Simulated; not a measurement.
The reference is Al in the fcc (Cu type) structure (space group Fm-3m, No. 225; a = 4.0412 Å; relaxed with 0.1 eV smearing). Axes: x, y, z lie along the cube axes.

Level of theory: DFT with PBE, PAW potentials and a 420 eV plane-wave cutoff, spin-orbit coupling left out.

Base values:

| Item | Value |
|---|---|
| Shortest interatomic distance | 285.8 pm |
| Pressure | 0.0 GPa |

The change: a pure shear with ε_xy = ε_yx = 0.0114; the atoms relax in the strained cell.

Question: What happens to the shortest interatomic distance?

Answer: The shortest interatomic distance shrinks by 3.3 pm to 282.5 pm.

Question: Estimate the effect on the energy relative to the base.

Answer: The energy rises by 0.8 meV/atom.

Question: How does this affect the pressure?

Answer: The pressure (mean of the normal stresses, compression positive) remains 0.0 GPa.

Stability against distortions was not tested.
